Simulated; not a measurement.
Structure of amorphous carbon (C80) (periodic cell):

```xyz
80
Lattice="9.1078 -0.3755 0.1120 -0.3755 8.9737 0.1737 0.1120 0.1737 8.8701" Properties=species:S:1:pos:R:3 pbc="T T T"
C      5.1150     2.3191     3.6087
C      4.8578     4.6375     3.2654
C      6.4116     2.8071     7.0491
C      7.9185     7.2644     5.9682
C      0.2227     2.6456     4.2338
C      2.1757     6.3277     3.3181
C      8.1785     3.2021     4.8729
C      1.7652     4.6320     7.1323
C      4.8793     5.5955     2.2404
C      7.0857     3.9600     4.2785
C      5.5880     0.5699     7.7969
C      4.5704     1.4090     6.0638
C      6.1604     5.0004     7.9150
C      4.2768     0.1134     7.1927
C      8.8614     1.8036     1.8650
C      1.6777     3.2628     2.0491
C      7.9772     6.5284     2.4096
C      7.6555     1.0928     1.8471
C      3.2163     5.1358     6.7209
C      2.1518     7.7765     3.4826
C      1.0553     6.3103     1.2567
C      7.8402     5.8156     5.8386
C      2.3501     2.2392     5.6907
C      0.3444     8.3995     0.5438
C      0.4966     5.5966     0.2471
C      4.0258     2.2007     2.4471
C      3.5879     6.3831     7.6365
C      0.4148     0.6551     5.7013
C      3.6441     2.6278     6.2286
C      5.9741     5.6579     1.3158
C      7.0915     0.3600     2.8878
C      3.9736     1.1292     1.5153
C      7.5649     7.6945     4.6489
C      0.3885     8.6577     7.9871
C      8.8734     0.8498     4.7093
C      3.4379     4.2813     3.4840
C      8.5840     3.5603     6.3370
C      3.6496     7.5794     6.9175
C      2.2965     6.1000     1.8840
C      8.2449     2.0536     8.5287
C      0.5743     2.7119     2.7492
C      0.1899     7.4547     1.8143
C      3.2375     8.1207     4.3691
C      5.4768     5.6804     8.9135
C      1.3764     3.1092     5.1491
C      2.7184     5.3767     4.1330
C      5.9774     0.4484     0.2535
C      7.3814     5.7487     1.4186
C      1.7203     1.0295     6.1101
C      4.1186     6.0676     8.9450
C      3.3063     7.2423     5.5307
C      3.6108     5.9126     1.4080
C      5.5788     3.9608     7.0768
C      2.9217     0.7237     0.5706
C      4.1518     3.8684     6.6694
C      1.3527     3.3345     0.5958
C      5.6817     0.0302     2.7218
C      8.1596     4.8818     6.7526
C      5.1604     0.2712     1.4630
C      7.8418     2.6921     7.3548
C      7.1714     1.1095     0.5096
C      7.9129     0.0613     4.0429
C      3.1329     0.5597     8.0792
C      1.7389     0.1373     1.1215
C      4.7385     0.0493     3.9022
C      4.9113     1.2435     4.5809
C      3.0816     5.8669     5.4135
C      1.3781     4.6625     8.5524
C      3.0270     3.2592     2.6404
C      8.6687     8.1559     6.8008
C      5.7676     1.5790     6.9017
C      7.4291     5.3847     4.5278
C      0.1712     2.5174     0.4199
C      5.8133     3.6136     3.7103
C      7.4632     6.5746     3.7418
C      1.9237     0.4067     7.3615
C      8.1595     5.3395     0.2645
C      0.9964     4.0280     6.1665
C      1.2506     8.3665     2.5137
C      7.5804     5.0570     8.0479
```

Method: PBE-D3(BJ), scalar-relativistic without spin-orbit coupling (plane waves to 420 eV, PAW).

It comes from a melt-quench run on a machine-learned potential (CHGNet), relaxed afterwards by DFT. The hot cell started wider than the set density and was brought back towards it in steps. It is the lowest in DFT energy of 2 quenches. It is a model cell: composition and starting density were chosen by hand, and all elements were melted together. The geometry includes D3(BJ) dispersion. Its density started from a set value of 2.96 and ended at 2.21 g/cm³. Cooling (nominally 250 K/ps over its main leg) ran many orders faster than in experiment, which tends to leave more defects and strain. One small periodic cell is one sample of the glass; other quenches scatter about these values. Volume and shape were free in the relaxation. On a 2×2×2 Γ-centred mesh force components of up to 0.28 eV/Å stay, since the relaxation ran on one k-point at (1/4, 1/4, 1/4).

Neighbours within C-C 1.80 Å count as bonded.

Q: Give the coordination numbers, mean bond lengths and angles.

A: 
```json
{
  "Mean coordination of C": "3.08 (74 with 3, 6 with 4)",
  "Mean C-C bond": "1.456 Å (spread 0.062 Å, 123 counted)",
  "Bond angle at C": "mean 117.6°, spread 10.8°"
}
```

Q: Which atoms depart from the most common coordination of their element?

A: C5 has 4 (C41 1.53 Å, C35 1.54 Å, C45 1.54 Å, C7 1.57 Å); C12 has 4 (C71 1.47 Å, C66 1.53 Å, C29 1.54 Å, C14 1.74 Å); C14 has 4 (C11 1.51 Å, C63 1.51 Å, C38 1.59 Å, C12 1.74 Å); C19 has 4 (C67 1.50 Å, C55 1.58 Å, C8 1.59 Å, C27 1.59 Å); C37 has 4 (C58 1.45 Å, C78 1.52 Å, C60 1.53 Å, C7 1.56 Å); C42 has 4 (C17 1.51 Å, C21 1.54 Å, C79 1.56 Å, C24 1.59 Å).
